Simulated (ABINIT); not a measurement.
Input and output of a relaxation of the atoms for BAs (R3m, 2 atoms in the cell) (ABINIT).

Method: PBE, PAW (JTH v2.0 PBE PAW) (plane waves; ABINIT).

Input as run:

```
# BAs, JTH v2.0 PBE PAW
pp_dirpath "./"
pseudos "B.GGA_PBE-JTH.xml, As.GGA_PBE-JTH.xml"
acell 3*1.0
rprim
        -0.0000000000    4.5028961015    4.5028961015
         4.5028961015   -0.0000000000    4.5028961015
         4.5028961015    4.5028961015   -0.0000000000
natom 2
ntypat 2
znucl 5 33
typat 1 2
xcart
         0.0866015735    0.0866015735    0.0866015735
         1.1914150000    1.1914150000    1.1914150000
      Angstrom
ecut 544 eV
pawecutdg 1088 eV
pawovlp -1
occopt 3
tsmear 0.00073499
nband 14
kptopt 1
ngkpt 7 7 7
nshiftk 1
shiftk 0 0 0
nstep 60
tolvrs 1.0e-11
ionmov 2
ntime 40
tolmxf 0.000583
prtwf 0
prtden 0
enunit 1
```

The program printed (abridged):

```
--- !BeginCycle
solver: {iscf: 17, nstep: 60, nline: 4, wfoptalg: 10, }
tolerances: {tolvrs: 1.00E-11, }
...

     iter   Etot(hartree)      deltaE(h)  residm     nres2
 ETOT  1  -115.43905345517    -1.154E+02 6.280E+01 6.760E+00
 ETOT  2  -116.73569642711    -1.297E+00 4.000E-02 3.505E+00
 ETOT  3  -116.72701630426     8.680E-03 2.158E-02 1.203E+00
 ETOT  4  -116.72424896438     2.767E-03 6.126E-03 5.279E-02
 ETOT  5  -116.72414545014     1.035E-04 6.975E-04 7.387E-03
   [... 5 lines left out ...]
 ETOT 11  -116.72419129991     4.348E-10 2.105E-06 1.517E-08
 ETOT 12  -116.72419130036    -4.543E-10 5.445E-08 1.913E-09
 ETOT 13  -116.72419130053    -1.708E-10 3.066E-07 4.462E-10
 ETOT 14  -116.72419130064    -1.052E-10 7.289E-09 4.691E-12
 At SCF step   14       nres2   =  4.69E-12 < tolvrs=  1.00E-11 =>converged.

 Cartesian components of stress tensor (hartree/bohr^3)
  sigma(1 1)= -1.94729334E-04  sigma(3 2)= -1.81959858E-04
  sigma(2 2)= -1.94729334E-04  sigma(3 1)= -1.81959858E-04
  sigma(3 3)= -1.94729334E-04  sigma(2 1)= -1.81959858E-04

 ----iterations are completed or convergence reached----

 reduced coordinates (array xred) for    2 atoms
       0.009204959573      0.009204959573      0.009204959573
       0.258967041598      0.258967041598      0.258967041598
 cartesian forces (eV/Angstrom) at end:
    1     -0.01932301702530    -0.01932301702530    -0.01932301702530
    2      0.01932301702530     0.01932301702530     0.01932301702530
 frms,max,avg= 1.9323017E-02 1.9323017E-02   6.022E-05  6.022E-05  6.022E-05 e/A
   [... lines left out ...]
 Fermi (or HOMO) energy (eV) =   7.78368   Average Vxc (eV)= -10.46550
total_energy        : -1.16732383600304E+02
   [... lines left out ...]
...

     1       -0.008967040502     -0.008967040502     -0.008967040502
     2        0.008967040502      0.008967040502      0.008967040502

-Cartesian components of stress tensor (GPa)         [Pressure=  3.8783E+00 GPa]
- sigma(1 1)= -3.87831145E+00  sigma(3 2)= -4.68613825E-02
- sigma(2 2)= -3.87831145E+00  sigma(3 1)= -4.68613825E-02
- sigma(3 3)= -3.87831145E+00  sigma(2 1)= -4.68613825E-02

 Calculation completed.
```

The run converged. 

Summary of the result:
| Quantity | Value |
|---|---|
| Free energy E − TS | -3176.45 eV |
| Top of the valence band (on the code's own zero) | 7.17 eV |
| Gap on the k-point mesh | 1.18 eV |
| Pressure | 3.88 GPa |
| Largest force (vector length) | 0.033 eV/Å |
| Relaxation steps | 4 |

The starting cell has typed, rounded lattice constants, without a prior relaxation at this level. Its lattice was rescaled by up to half a per cent. For this run, on top of that: one atom moved by 0.15 angstrom. The relaxation keeps the symmetry of its start, so its end need not be a minimum.

These are the values that this program gave, and no reference: the one-centre exchange-correlation terms come from a truncated expansion.

Cost on one core of a shared machine: roughly 2 min.
